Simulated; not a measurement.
## Si (diamond structure), cut as sphere centred on an atom, 147 atoms under the ending, 1.79 nm across, dimers on {100} faces, F-ended

The numbers are results of PBE (plane waves to 420 eV, PAW), not measurements.

k-points: zone centre alone; occupations: Fermi-Dirac, 0.020 eV; spin polarisation not allowed. No spin-orbit coupling.

 The relaxation kept the symmetry of its start, so a lower minimum of less symmetry isn't excluded.

Levels round the gap, from the highest filled one. The participation number counts the atoms that a level spreads over, the last column its weight on the outer atoms and the ending.

| level | E (eV) | participation number | weight |
|---|---|---|---|
| filled, level 553 | -0.20 | 153 | 0.72 |
| filled, level 554 | -0.20 | 153 | 0.72 |
| filled, level 555 | -0.16 | 121 | 0.76 |
| filled, level 556 | -0.10 | 115 | 0.81 |
| filled, level 557 | -0.10 | 115 | 0.81 |
| filled, level 558 | 0.00 | 120 | 0.55 |
| filled, level 559 | 0.00 | 120 | 0.55 |
| filled, level 560 | 0.00 | 120 | 0.55 |
| empty, level 561 | 1.61 | 158 | 0.54 |
| empty, level 562 | 1.88 | 160 | 0.53 |
| empty, level 563 | 1.88 | 160 | 0.53 |
| empty, level 564 | 1.98 | 157 | 0.64 |
| empty, level 565 | 1.98 | 157 | 0.64 |
| empty, level 566 | 1.98 | 157 | 0.64 |
| empty, level 567 | 2.00 | 162 | 0.52 |
| empty, level 568 | 2.00 | 162 | 0.52 |
